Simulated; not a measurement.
Consider ZnS in the zinc blende structure (space group F-43m, No. 216; a = 5.390 Å). Axes: x, y, z lie along the cube axes.

It is then changed as follows: the cell is stretched by 0.56 % along y with no lateral relaxation; the atoms relax in the strained cell.

Levels (PAW, earlier PAW set): r2SCAN (500 eV, no spin-orbit coupling); HSE06 (420 eV, spin-orbit coupling left out); HSE06+SOC (420 eV, noncollinear with spin-orbit coupling).

One geometry, relaxed with r2SCAN, under each level:

The valence-band top lists the three highest levels at Γ (Kramers pairs under SOC), from the VBM.

```tsv
level	band gap	lowest conduction level above the VBM at special points	valence-band top at Γ
r2SCAN	2.66 eV	Γ 2.66 eV; X 3.70 eV; M 3.73 eV	0.00, 0.00, -0.02 eV
HSE06	?	?	–
HSE06+SOC	?	?	?
```

Q: Give the withheld HSE06 and HSE06+SOC results.

A: 
- HSE06, band gap: 3.33 eV
- HSE06, lowest conduction level above the VBM at special points: Γ 3.33 eV; X 4.36 eV; M 4.39 eV
- HSE06+SOC, band gap: 3.31 eV
- HSE06+SOC, lowest conduction level above the VBM at special points: Γ 3.31 eV; X 4.34 eV; M 4.37 eV
- HSE06+SOC, valence-band top at Γ: 0.00, -0.01, -0.09 eV

Single points use the geometry relaxed with r2SCAN. The spin-orbit shifts are approximate. Whether these cells are dynamically stable was not tested. k-point labels follow each cell's own Brillouin zone.
